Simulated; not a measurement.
Consider Nb in the bcc (W type) structure (space group Im-3m, No. 229; a = 3.304 Å; relaxed with 0.1 eV smearing). Axes: x, y, z lie along the cube axes.

The values are results of r2SCAN, PAW, 500 eV (no SOC), not measurements.

Strains are applied to the cell and any free atomic positions relax.

One change was made to it. Results:

```json
[
 {"quantity": "energy relative to the base (free energy F)", "base": "0 meV/atom", "after": "+0.7 meV/atom"},
 {"quantity": "pressure (mean of the normal stresses, compression positive)", "base": "0.0 GPa", "after": "0.1 GPa"},
 {"quantity": "shortest interatomic distance", "base": "286.2 pm", "after": "282.9 pm"}
]
```

**Question.** Which of these changes matches the shifts?
(A) tensor shear ε_xy = +0.57 %
(B) tensor shear ε_xy = +0.29 %
(C) tensor shear ε_xy = +1.14 %
(D) tensor shear ε_xy = +1.71 %

**Answer.** D, tensor shear ε_xy = +1.71 %. For comparison, the shortest interatomic distance in the other runs: tensor shear ε_xy = +1.14 % gives 284.0 pm; tensor shear ε_xy = +0.57 % gives 285.1 pm; tensor shear ε_xy = +0.29 % gives 285.6 pm.

Whether these cells are dynamically stable was not tested. All final runs are without spin polarisation.
